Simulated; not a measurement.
Take BP in the zinc blende structure (space group F-43m, No. 216; a = 4.548 Å) as the base. Axes: x, y, z lie along the cube axes.

The values are results of plane-wave PAW DFT at the PBE level (unnamed code 420 eV), without spin-orbit coupling, not measurements.

For the base:

The pressure comes out as 0.01 GPa.

One thing is altered: a pure shear with ε_xy = ε_yx = 0.0200, atoms relaxed at fixed cell.

Problem. Estimate the effect on the pressure.

Solution. The pressure (mean of the normal stresses, compression positive) grows by 0.19 GPa (0.01 GPa → 0.20 GPa).

The cells carry an imposed strain or load. No phonon test of stability was made.
